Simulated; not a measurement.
## Thickness series in CaO

Start from CaO in the rock salt structure (space group Fm-3m, No. 225; a = 4.8307 Å). Axes: x, y, z lie along the cube axes.

Free-standing slabs (2 atom(s) a layer) normal to the z axis with 15 Å of vacuum; in-plane cell held at bulk.

Method: PBE/PAW, no SOC.

Notes on the quantities. excess energy per area of both faces: slab less bulk energy over the cell's area: twice a surface energy; layer's space group: with vacuum.

| case | excess energy per area of both faces | band gap | shortest interatomic distance | layer's space group |
|---|---|---|---|---|
| base | – | 3.66 eV | 2.415 Å | – |
| 1 layer | – | … | 2.415 Å | P4/mmm (No. 123) |
| 2 layers | 1.25 J/m² | 2.60 eV | 2.310 Å | P4/nmm (No. 129) |
| 3 layers | 1.30 J/m² | 2.82 eV | … | P4/mmm (No. 123) |
| 4 layers | 1.29 J/m² | 2.89 eV | 2.358 Å | P4/nmm (No. 129) |
| 5 layers | 1.29 J/m² | 2.94 eV | 2.360 Å | P4/mmm (No. 123) |
| 6 layers | 1.29 J/m² | 2.96 eV | 2.359 Å | P4/nmm (No. 129) |
| 7 layers | 1.29 J/m² | … | 2.359 Å | P4/mmm (No. 123) |

### Question
Some entries are withheld; estimate them.

### Answer

- 1 layer, band gap: 2.15 eV
- 3 layers, shortest interatomic distance: 2.366 Å
- 7 layers, band gap: 2.97 eV

The excess energy carries the mismatch between the slab's and the bulk's meshes. Whether these cells are dynamically stable was not tested.
